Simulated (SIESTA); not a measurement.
Worked example: self-consistent single point of a (001) slab of CsCl (cut from a parent of space group no. 221; 4 atoms in the cell) in SIESTA.

Method of the run: SIESTA 5.4.2 with GGA PBEsol, numerical atomic orbitals DZP, PseudoDojo PBEsol standard norm-conserving potentials (rewritten from UPF to PSML).

```xyz
4
Lattice="4.1437 0.0000 0.0000 0.0000 4.1437 0.0000 0.0000 0.0000 22.2155" Properties=species:S:1:pos:R:3 pbc="T T T"
Cs     0.0782     0.0095     9.9332
Cs     0.0501    -0.0796    14.2970
Cl     1.8961     2.0392     8.1504
Cl     2.1193     2.1746    12.0504
```

Reference input (self-consistent single point, DFT, GGA PBEsol, numerical atomic orbitals DZP, PseudoDojo PBEsol standard norm-conserving potentials (rewritten from UPF to PSML)): XC.functional = GGA; XC.authors = PBEsol; potentials = PseudoDojo PBEsol standard; PAO.BasisSize = DZP; PAO.EnergyShift = 0.005 Ry; MeshCutoff = 400 Ry; kgrid.MonkhorstPack = 8 8 1; OccupationFunction = MP; OccupationMPOrder = 1; ElectronicTemperature = 100 meV; MaxSCFIterations = 150; SCF.Mixer.Method = Broyden. This run's input differs from it in these lines:

```diff
@@ -28,2 +28,3 @@
 PAO.EnergyShift              0.005 Ry
+PAO.SplitNorm                0.05
 MeshCutoff                   400 Ry
```

Output, abridged:

```
        iscf     Eharris(eV)        E_KS(eV)     FreeEng(eV)     dDmax    Ef(eV) dHmax(eV)
   scf:    1    -2150.110491    -2161.127419    -2161.127419  0.898475 -6.318392 14.454281
   scf:    2    -2162.900702    -2162.039367    -2162.039367  0.171490 -5.448368 11.961635
   scf:    3     -586.727984    -1657.865207    -1657.866449 21.325722 -1.227503133.709135
   scf:    4    -2079.688858    -1885.003730    -1885.003653 16.639963 -1.876017 99.760182
   scf:    5    -2257.665389    -2147.924264    -2147.924523  4.519874 -4.031837 25.151761
   [... 20 lines left out ...]
   scf:   26    -2165.298231    -2165.298226    -2165.297723  0.000275 -4.979293  0.002894
   scf:   27    -2165.298229    -2165.298228    -2165.297724  0.000302 -4.979517  0.001553
   scf:   28    -2165.298227    -2165.298227    -2165.297724  0.000193 -4.979623  0.000802
   scf:   29    -2165.298228    -2165.298228    -2165.297724  0.000093 -4.979699  0.000532
SCF Convergence by DM+H criterion
max |DM_out - DM_in|         :     0.0000934739
max |H_out - H_in|      (eV) :     0.0005315262
SCF cycle converged after 29 iterations

Using DM_out to compute the final energy and forces

siesta: E_KS(eV) =            -2165.2982

siesta: E_KS - E_eggbox =     -2165.2982

siesta: Atomic forces (eV/Ang):
     1   -0.302911   -0.012246   -0.432594
     2   -0.004136    0.040666   -0.737951
     3    0.287790    0.052090    0.251398
     4    0.019354   -0.080338    0.918940
   Tot    0.000097    0.000172   -0.000206
   Max    0.918940
   Res    0.390011    sqrt( Sum f_i^2 / 3N )
   Max    0.918940    constrained

Stress tensor Voigt[x,y,z,yz,xz,xy] (kbar):       -3.73       -4.34        8.23        0.36        2.06       -0.25
(Free)E + p*V (eV/cell)    -2165.3107
   [... lines left out ...]
siesta: FreeEng =     -2165.297724
   [... lines left out ...]

siesta: Cell volume =        381.445682 Ang**3

siesta: Pressure (static):
siesta:                Solid            Molecule  Units
siesta:          -0.00000037          0.00001135  Ry/Bohr**3
siesta:          -0.00003405          0.00104248  eV/Ang**3
siesta:          -0.05454804          1.67022949  kBar

siesta: Electric dipole (a.u.)  =    0.000000    0.000000    1.894604
siesta: Electric dipole (Debye) =    0.000000    0.000000    4.815603
```

The run converged in 29 iterations. Against the reference run the free energy goes down by 4.9 meV/atom and the largest force goes from 0.945 to 0.923 eV/Å.

The starting cell comes from a database of computed structures (which also holds hypothetical and non-ambient phases and stackings), without a prior relaxation at this level. The slab is cut from that crystal, and its faces are unrelaxed. Its atoms were displaced at random. Spin polarisation is off, though cut faces can carry moments. The slab is polar, with Cl on one face and Cs on the other, and no dipole correction is set. It shows no gap, which comes from this polar cut: bulk CsCl is a wide-gap insulator. Values carry the incompleteness of an atom-centred basis.

Cost on one core of a shared machine: roughly 90 s.
